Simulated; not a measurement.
Take HgSe in the zinc blende structure (space group F-43m, No. 216; a = 6.260 Å) as the base. Axes: x, y, z lie along the cube axes.

Structures relaxed with Kohn–Sham DFT with the PBE functional, run with PAW and 420 eV plane waves, scalar-relativistic without spin-orbit coupling.

Base:

Simulated powder pattern, Cu Kα1, λ = 1.54056 Å (kinematic, ideal powder, no thermal factors, no anomalous dispersion; the 10 strongest lines at most, above 2 %, up to 2θ = 90°):

| 2θ (°) | I/Imax (%) | hkl |
|---|---|---|
| 24.61 | 100 | (111) |
| 28.49 | 16 | (200) |
| 40.73 | 68 | (220) |
| 48.17 | 51 | (311) |
| 58.97 | 12 | (400) |
| 64.87 | 21 | (331) |
| 66.77 | 6.4 | (420) |
| 74.14 | 24 | (422) |
| 79.49 | 16 | (333) |
| 88.22 | 8.0 | (440) |

It is then changed as follows: tensor shear ε_xy = +1.14 % (engineering shear γ = 0.0228); the atoms relax in the strained cell.

After the change:

Simulated powder pattern, Cu Kα1, λ = 1.54056 Å (kinematic, ideal powder, no thermal factors, no anomalous dispersion; the 10 strongest lines at most, above 2 %, up to 2θ = 90°):

```csv
2θ (°),I/Imax (%),hkl
24.42,99,(111)
24.80,100,(1 1 -1)
28.50,32,(020)
40.25,23,(202)
40.74,91,(220)
41.23,22,(2 0 -2)
47.86,35,(311)
48.07,18,(131)
48.50,32,(3 1 -1)
58.98,23,(400)
```

The indices refer to the base's conventional cell; one index is shown for lines that coincide. The space group is now Imm2 (No. 44).

Whether these cells are dynamically stable was not tested. All final runs are without spin polarisation.
